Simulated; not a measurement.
```xyz
15
Lattice="16.0000 0.0000 0.0000 0.0000 18.0000 0.0000 0.0000 0.0000 3.1899" Properties=species:S:1:pos:R:3 pbc="T T T"
Nb     5.7898     4.6379     1.5950
Nb     5.5969     6.7191     0.0000
Nb     5.6113     9.0000     1.5950
Nb     5.5969    11.2809     0.0000
Nb     5.7898    13.3621     1.5950
Nb     8.0000     4.5276     0.0000
Nb     8.0000     6.7964     1.5950
Nb     8.0000     9.0000     0.0000
Nb     8.0000    11.2036     1.5950
Nb     8.0000    13.4724     0.0000
Nb    10.2102     4.6379     1.5950
Nb    10.4031     6.7191     3.1899
Nb    10.3887     9.0000     1.5950
Nb    10.4031    11.2809     3.1899
Nb    10.2102    13.3621     1.5950
```

All values below come from PBE (plane waves to 420 eV, PAW). Mesh 1×1×14. No spin polarisation, so a magnetic state wasn't tested. One-dimensional cell, images about 11 Å apart. A model structure. Symmetry and one short period hold its shape; lower forms weren't sought. Values not marked SOC lack spin–orbit coupling. Buckling under compression is shut out by symmetry and the short period.

Question: Say what this body is, and give its properties.

Answer: Bare Nb wire along [110], 15 atoms a period. An idealised model, cut from the bulk lattice.
* **largest distance between nuclei across the axis**: 9.78 Å
* **energy over the bulk Nb**: +1011 meV/atom
* **PBE gap**: none (under 0.01 eV)
* **crossings of the Fermi level between Γ and the zone edge (49 points)**: 14, each for both spins (ideal conductance 14 × 2e²/h)
* **axial stiffness dF/dε**: 171 nN
